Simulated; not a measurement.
## Response to strain in CrCuO2

Take CrCuO₂ (space group R-3m, No. 166; a = 3.0127 Å, c = 17.1117 Å (hexagonal axes); ferromagnetic) as the base. Axes: x lies along a and z along c of the hexagonal cell.

Strains are applied to the cell and any free atomic positions relax; under biaxial strain the out-of-plane vector relaxes too.

Method: PBE (plane waves to 420 eV, PAW, no spin-orbit coupling).

Candidates:
(a) isotropic strain +5.17 %
(b) biaxial strain −1.86 %, plane normal [001], relaxed out of plane
(c) strain tensor (xx, yy, zz, yz, xz, xy) = (−0.58, +3.30, −1.03, −0.48, +1.37, −1.24) %

Before the change:

The smallest direct gap is 1.29 eV.

Problem. Order them by smallest direct gap, lowest first.

Solution. (a) isotropic strain +5.17 % (1.13 eV), (b) biaxial strain −1.86 %, plane normal [001], relaxed out of plane (1.21 eV), (c) strain tensor (xx, yy, zz, yz, xz, xy) = (−0.58, +3.30, −1.03, −0.48, +1.37, −1.24) % (1.32 eV)

Whether these cells are dynamically stable was not tested. No Hubbard U is applied and the magnetic state is the run's own (CrCuO2 ferromagnetic); small cells can't hold the antiferromagnetic order that many such compounds have, so gaps and moments can be off. Where the two band edges lie in opposite spin channels, the gap is a spin-flip gap.

The program is a quantum-chemistry and plane-wave code.
